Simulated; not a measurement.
HfN: response to strain

Take HfN in the rock salt structure (space group Fm-3m, No. 225; a = 4.5482 Å; relaxed with 0.1 eV smearing) as the base. Axes: x, y, z lie along the cube axes.

Strains are applied to the cell and any free atomic positions relax; under biaxial strain the out-of-plane vector relaxes too; under stress the whole cell relaxes.

Computed with an electronic-structure code, PBE, PAW, cutoff 420 eV, scalar-relativistic without spin-orbit coupling.

Notes on the quantities. energy relative to the base: free energy F; pressure: mean of the normal stresses, compression positive.

| variant | energy relative to the base | space group | pressure | shortest interatomic distance |
|---|---|---|---|---|
| base | 0 meV/atom | Fm-3m (No. 225) | 0.0 GPa | 2.274 Å |
| biaxial strain +1.01 %, plane normal [110], relaxed out of plane | (withheld) | Immm (No. 71) | (withheld) | (withheld) |
| isotropic strain −3.79 % | +142 meV/atom | Fm-3m (No. 225) | 39.0 GPa | 2.188 Å |
| isotropic strain +1.35 % | +15 meV/atom | Fm-3m (No. 225) | -9.7 GPa | 2.305 Å |
| isotropic strain +2.68 % | +57 meV/atom | Fm-3m (No. 225) | -17.6 GPa | 2.335 Å |
| uniaxial strain ε_yy = +1.82 % | +6.4 meV/atom | I4/mmm (No. 139) | -4.4 GPa | 2.274 Å |
| uniaxial strain ε_zz = +3.38 % | +21 meV/atom | I4/mmm (No. 139) | -7.5 GPa | 2.274 Å |
| uniaxial stress, 2 GPa tension along x | +0.3 meV/atom | I4/mmm (No. 139) | – | 2.273 Å |
| uniaxial stress, 1 GPa tension along x | +0.1 meV/atom | I4/mmm (No. 139) | – | 2.273 Å |

Task: What belongs in the blanks?

Result: 
- biaxial strain +1.01 %, plane normal [110], relaxed out of plane, energy relative to the base: +3.7 meV/atom
- biaxial strain +1.01 %, plane normal [110], relaxed out of plane, pressure: -3.2 GPa
- biaxial strain +1.01 %, plane normal [110], relaxed out of plane, shortest interatomic distance: 2.277 Å

A biaxial case was relaxed in a doubled cell and then solved in the primitive one. Beyond what the load breaks, stability against distortions was not tested. All final runs are without spin polarisation. An odd electron count without spin: HfN.
